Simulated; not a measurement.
Density of states of a (101) slab of Al3Sc (cut from a parent of space group no. 221; 12 atoms in the cell).

```
CELL_PARAMETERS angstrom
      4.10000     0.00000     0.00000
      0.00000     5.79828     0.00000
      0.00000     0.00000    23.24790
ATOMIC_POSITIONS crystal
  Sc 0.99607 0.45407 0.40606
  Sc 0.00440 0.95765 0.52960
  Sc 0.00457 0.45504 0.65606
  Al 0.50340 0.20762 0.34438
  Al 0.00594 0.96743 0.40616
  Al 0.50196 0.71011 0.34482
  Al 0.50617 0.70837 0.46663
  Al 0.99705 0.46209 0.53184
  Al 0.49163 0.21713 0.46925
  Al 0.49834 0.21143 0.59290
  Al 0.98675 0.95763 0.65590
  Al 0.50372 0.71522 0.59638
```

Computed with PBE, PAW files (plane waves).

SCF settings: kpoints.mp_grid.grid = 7 5 1; hamiltonian.xc = pbe; hamiltonian.pseudopotentials = {kind: paw} (the program's default PAW files); scf.occupations.method = gaussian; scf.occupations.width = 0.1 eV. Keys of the DOS step: output.dos.nscf_kmesh.grid = 11 8 1; output.dos.method = {smearing: {sigma: 0.1}} eV.

The starting cell has typed, rounded lattice constants, without a prior relaxation at this level. The slab is cut from that crystal, and its faces are unrelaxed. Its atoms were displaced at random. The two faces of this cut differ, and no dipole correction was used.

Total DOS (both spins), as means of the tabulated values in each energy bin; the zero is the program's Fermi level or highest filled level, and the curve is cut to this window:

(E (eV), states/eV/cell): (-7.75, 2.20); (-7.25, 1.93); (-6.75, 2.30); (-6.25, 2.33); (-5.75, 3.35); (-5.25, 3.49); (-4.75, 4.15); (-4.25, 3.76); (-3.75, 3.69); (-3.25, 3.04); (-2.75, 5.20); (-2.25, 5.59); (-1.75, 6.69); (-1.25, 7.28); (-0.75, 7.48); (-0.25, 6.09); (0.25, 6.76); (0.75, 7.77)

The bins just below and just above zero hold 6.09 and 6.76 states/eV/cell, so the slab is metallic.

Keys are those of the program.
